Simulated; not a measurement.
O on an anion site across 6 hosts. Level of theory: PBE, PAW (plane waves to 420 eV). Charged cells are image-corrected; levels hold to tenths of an eV, spin–orbit coupling is left out, only levels at least 0.1 eV inside the gap count, hosts with a level within 0.25 eV of an edge are left out, and each defect is the lowest state found from one start.

| host | site at the start | sites, k-points | gap (eV) | localised charge states | levels above the VBM (eV) |
|---|---|---|---|---|---|
| zinc-blende GaP | the P site | 64, 2×2×2 shifted | 1.57 | +1, 0, −1 | (+1/0) 0.78; (0/−1) 1.08 |
| 4H silicon carbide | the C(h) site | 96, 2×2×2 shifted | 2.23 | +2, +1, 0 | (+2/+1) 1.51; (+1/0) 1.86 |
| metastable zinc-blende GaN | the N site | 64, 2×2×2 shifted | 1.54 | +1 | none; +1 throughout |
| 3C silicon carbide | the C site | 64, 2×2×2 shifted | 1.37 | +2 | none; +2 throughout |
| wurtzite AlN | the N site | 192, 2×2×1 shifted | 4.03 | +1 | none; +1 throughout |
| zinc-blende ZnS | the S site | 64, 2×2×2 shifted | 2.01 | 0 | none; 0 throughout |

The lowest level as a share of the gap: zinc-blende GaP: 0.78 / 1.57 = 0.50; 4H silicon carbide: 1.51 / 2.23 = 0.68. No level in metastable zinc-blende GaN, 3C silicon carbide, wurtzite AlN, zinc-blende ZnS.
